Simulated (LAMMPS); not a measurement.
An MD run on a melt made from Cu (fcc), 2048 atoms, at 1900 K and 0 GPa, brought to that temperature within a few picoseconds.

Method: classical MD, pair style meam, file library.meam (library.meam-Cu); code LAMMPS.

Give the density, the state found, the mean frequency of the velocity spectrum, the first peak of g(r), the self-diffusion coefficient of Cu (not corrected for cell size; error set to 5 % at least) as this potential yields it.

density: 7.280 ± 0.008 g/cm³; state found: liquid; mean frequency of the velocity spectrum: 5.1 THz; first peak of g(r): 2.49 Å, height 2.5; self-diffusion coefficient of Cu (not corrected for cell size; error set to 5 % at least): (6.6 ± 0.3) × 10^-5 cm²/s.

Caution: the potential MEAM library.meam-Cu is a first-neighbour MEAM set with a 4 Å cutoff, used here without a parameter file and away from the static properties it was fitted to.
